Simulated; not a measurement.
Calculation: PBE (plane waves to 420 eV, PAW).

Host crystal: anatase TiO2, with a band gap (PBE, scalar-relativistic without spin-orbit coupling).

Plane-averaged electrostatic potential energy along the normal, in eV from the highest filled level, for NH3 on the 1x1 (101) surface of anatase TiO2 (cut with top plane O), one in a 2x1 cell, started at the site 'bridge O-O (span 2.8 Å)':

```
z (Å)  V (eV)
-----  ------
5.34     7.46
5.64     7.46
5.94     7.46
6.23     7.46
6.53     7.46
6.83     7.46
7.12     7.46
7.42     7.46
7.72     7.44
8.02     7.41
8.31     7.32
8.61     7.06
8.91     6.20
9.20     3.80
9.50     1.18
9.80    -2.38
10.09   -5.60
10.39   -8.70
10.69  -10.27
10.98   -8.54
11.28   -4.74
11.58   -1.25
11.88    0.91
12.17    2.71
12.47    3.88
12.77    2.94
13.06    0.85
13.36   -1.47
13.66   -4.57
13.95   -8.71
14.25  -10.85
14.55   -8.73
14.84   -4.62
15.14   -1.52
15.44    0.83
15.73    2.96
16.03    3.98
16.33    2.73
16.62    0.75
16.92   -1.58
17.22   -4.80
17.52   -8.22
17.81   -9.87
18.11   -8.31
18.41   -5.46
18.70   -2.56
19.00    0.81
19.30    3.31
19.59    5.27
19.89    4.85
20.19    3.46
20.48    3.14
20.78    3.60
21.08    4.57
21.38    5.21
21.67    5.40
21.97    5.47
22.27    5.50
22.56    5.51
22.86    5.52
23.16    5.52
23.45    5.52
23.75    5.52
24.05    5.52
24.34    5.52
24.64    5.52
24.94    5.52
25.23    5.52
```

Set-up: 40 atoms, 9.4 Å thick at the start under the adsorbate (thin: gaps and levels are the slab's own); mesh 3x4x1; 0.01 eV smearing; dipole correction on; 14 atoms held, the rest relaxed; no symmetry held; no spin, no spin-orbit, no U, no dispersion correction. At the end it is bonded to Ti. In PBE it is, or lies within 0.03 eV of, the lowest of the starts that converged.

The surface cell has an area of 39.58 Å². What dipole along the normal does the step between the two vacuum levels imply?

the top vacuum level lies 1.94 eV below the bottom one; p = −ε₀ A ΔV (ε₀ = 0.005526 e/(V·Å)) gives 0.43 e·Å a cell.
